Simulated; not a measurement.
Take Al₂Cu (space group I4/mcm, No. 140) as the base.

```yaml
crystal:
  lattice:
    - [-3.02971, 3.02971, 2.43697]
    - [3.02971, -3.02971, 2.43697]
    - [3.02971, 3.02971, -2.43697]
  atoms:
    - { symbol: Al, position: [0.65828, 0.15828, 0.81655] }
    - { symbol: Al, position: [0.84172, 0.65828, 0.50000] }
    - { symbol: Al, position: [0.15828, 0.34172, 0.50000] }
    - { symbol: Al, position: [0.34172, 0.84172, 0.18345] }
    - { symbol: Cu, position: [0.25000, 0.25000, 0.00000] }
    - { symbol: Cu, position: [0.75000, 0.75000, 0.00000] }
```

Cartesian axes are those of the cell as printed.

Level of theory: plane-wave PAW DFT at the PBE level (unnamed code 420 eV), no spin-orbit coupling, earlier PAW set.

Strains are applied to the cell and any free atomic positions relax; under biaxial strain the out-of-plane vector relaxes too.

One change was made to it. Results:

```csv
quantity,base,after
energy relative to the base (free energy F),0 meV/atom,+25 meV/atom
"pressure (mean of the normal stresses, compression positive)",0.0 GPa,4.7 GPa
shortest interatomic distance,2.437 Å,2.525 Å
```

Q: Which change produced these results?
(A) biaxial strain −3.64 %, plane normal [001], relaxed out of plane
(B) biaxial strain +0.91 %, plane normal [001], relaxed out of plane
(C) uniaxial strain ε_xx = −0.81 %

A: A, biaxial strain −3.64 %, plane normal [001], relaxed out of plane. For comparison, the energy relative to the base in the other runs: biaxial strain +0.91 %, plane normal [001], relaxed out of plane gives +1.5 meV/atom; uniaxial strain ε_xx = −0.81 % gives +0.5 meV/atom.

A biaxial case was relaxed in a doubled cell and then solved in the primitive one. Without a gap, meshes like the base's 12×12×12 leave anisotropic stresses uncertain by several tenths of a GPa, and small strain energies with them. Stability against distortions was not tested. All final runs are without spin polarisation.
